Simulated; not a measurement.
Consider Cs$_{3}$P (space group P6/mmm, No. 191; a hypothetical phase, not in the database extracts checked).

```xyz
4
Lattice="6.3590 0.0000 0.0000 -3.1795 5.5071 0.0000 0.0000 0.0000 6.8987" Properties=species:S:1:pos:R:3 pbc="T T T"
Cs     0.0000     0.0000     3.4493
Cs     0.0000     3.6714     0.0000
Cs     3.1795     1.8357     0.0000
P      0.0000     0.0000     0.0000
```

Cartesian axes are those of the cell as printed.

Level of theory: PBEsol, no spin-orbit coupling.

Strains are applied to the cell and any free atomic positions relax; under biaxial strain the out-of-plane vector relaxes too.

One change was made to it. Results:

The pressure (mean of the normal stresses, compression positive) is still 0.0 GPa; the shortest interatomic distance stays 3.449 Å; the band gap stays zero.

Question: Name the change that was made.
(A) tensor shear ε_xy = +0.54 %
(B) biaxial strain +2.87 %, plane normal [001], relaxed out of plane
(C) isotropic strain −1.82 %
(D) isotropic strain −4.10 %
(E) strain tensor (xx, yy, zz, yz, xz, xy) = (−0.99, −0.71, −1.10, −0.21, −0.75, −0.77) %

Answer: A, tensor shear ε_xy = +0.54 %. For comparison, the shortest interatomic distance in the other runs: biaxial strain +2.87 %, plane normal [001], relaxed out of plane gives 3.438 Å; strain tensor (xx, yy, zz, yz, xz, xy) = (−0.99, −0.71, −1.10, −0.21, −0.75, −0.77) % gives 3.412 Å; isotropic strain −4.10 % gives 3.308 Å; isotropic strain −1.82 % gives 3.387 Å.

Stability against distortions was not tested. The final runs are not spin-polarised. A zero or small gap of Cs3P can be the functional's error rather than a property of the material.
